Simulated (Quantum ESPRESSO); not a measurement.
Quantum ESPRESSO run on BeO (P6_3mc, 4 atoms in the cell): self-consistent single point.

Level of theory: LDA (PZ), GBRV 1.5 ultrasoft (LDA) pseudopotentials (plane waves; Quantum ESPRESSO 7.5).

```
CELL_PARAMETERS angstrom
      2.66734     0.00000     0.00000
     -1.33367     2.30998     0.00000
      0.00000     0.00000     4.33226
ATOMIC_POSITIONS crystal
  Be 0.33333 0.66667 0.00016
  Be 0.66667 0.33333 0.50016
  O  0.33333 0.66667 0.37734
  O  0.66667 0.33333 0.87734
```

Reference input (self-consistent single point, DFT, PBE, plane waves, GBRV 1.5 ultrasoft (PBE) pseudopotentials): ecutwfc = 40 Ry; ecutrho = 200 Ry; occupations = fixed; potentials = {Be: be_pbe_v1.4.uspp.F.UPF, O: o_pbe_v1.2.uspp.F.UPF}; K_POINTS = automatic 7 7 4 0 0 0; nbnd = 14; conv_thr = 1e-09 Ry; mixing_beta = 0.7. This run's input differs from it in these lines:

```diff
@@ -24,4 +24,4 @@
 ATOMIC_SPECIES
-Be     9.0122  be_pbe_v1.4.uspp.F.UPF
-O     15.9990  o_pbe_v1.2.uspp.F.UPF
+Be     9.0122  be_lda_v1.4.uspp.F.UPF
+O     15.9990  o_lda_v1.2.uspp.F.UPF
 ATOMIC_POSITIONS {alat}
```

Log, with long lists cut:

```
     Self-consistent Calculation

     iteration #  1     ecut=    40.00 Ry     beta= 0.70

     total energy              =    -120.90658020 Ry
     estimated scf accuracy    <       0.54109981 Ry

     iteration #  2     ecut=    40.00 Ry     beta= 0.70

     total energy              =    -121.06122239 Ry
     estimated scf accuracy    <       0.33092927 Ry

     iteration #  3     ecut=    40.00 Ry     beta= 0.70

     total energy              =    -121.12002120 Ry
     estimated scf accuracy    <       0.00256612 Ry

   [... 5 blocks of this kind left out ...]

     iteration #  9     ecut=    40.00 Ry     beta= 0.70

     total energy              =    -121.12078191 Ry
     estimated scf accuracy    <       0.00000001 Ry

     iteration # 10     ecut=    40.00 Ry     beta= 0.70
     End of self-consistent calculation

     highest occupied, lowest unoccupied level (ev):     6.3313   14.2755

!    total energy              =    -121.12078191 Ry
     estimated scf accuracy    <          3.5E-10 Ry

     convergence has been achieved in  10 iterations

     Forces acting on atoms (cartesian axes, Ry/au):

     atom    1 type  1   force =     0.00000000    0.00000000   -0.00073327
     atom    2 type  1   force =     0.00000000   -0.00000000   -0.00073327
     atom    3 type  2   force =     0.00000000   -0.00000000    0.00073327
     atom    4 type  2   force =    -0.00000000   -0.00000000    0.00073327

     Total force =     0.001467     Total SCF correction =     0.000003

          total   stress  (Ry/bohr**3)                   (kbar)     P=       -0.94
  -0.00001277   0.00000000   0.00000000           -1.88        0.00        0.00
   0.00000000  -0.00001277  -0.00000000            0.00       -1.88       -0.00
   0.00000000  -0.00000000   0.00000633            0.00       -0.00        0.93

   JOB DONE.
```

The run converged in 10 iterations. Against the reference run the pressure goes from 12.00 to -0.09 GPa, the largest force moves little (0.016 to 0.019 eV/Å) and the gap on the mesh goes from 8.021 to 7.944 eV.

The starting cell comes from a database of computed structures (which also holds hypothetical and non-ambient phases and stackings), without a prior relaxation at this level. Its lattice was rescaled by a random factor within 2.5 % of one.
